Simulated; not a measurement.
Base system: MgS in the rock salt structure (space group Fm-3m, No. 225; a = 5.2296 Å). Axes: x, y, z lie along the cube axes.

One thing is altered: tensor shear ε_xy = +2.92 % (engineering shear γ = 0.0584); the atoms relax in the strained cell.

Method: PBE, no spin-orbit coupling, earlier PAW set.

Q: Give the band edges at the high-symmetry points of the new zone, measured from its valence-band maximum.

A: 
| point | valence edge (eV) | conduction edge (eV) |
|---|---|---|
| Γ | 0.00 | 3.28 |
| X | -1.54 | 2.36 |
| F₂ | -1.87 | 3.35 |
| Σ₀ | -1.87 | 3.35 |
| Y₀ | -1.29 | 3.80 |
| U₀ | -1.29 | 3.80 |
| R | -0.87 | 4.03 |
| W | -2.58 | 4.92 |
| S | -0.58 | 4.43 |
| T | -1.91 | 2.49 |

The gap is 2.36 eV, indirect, Γ → X.

No phonon test of stability was made. Labels are those of the standard path for the cell's own space group.
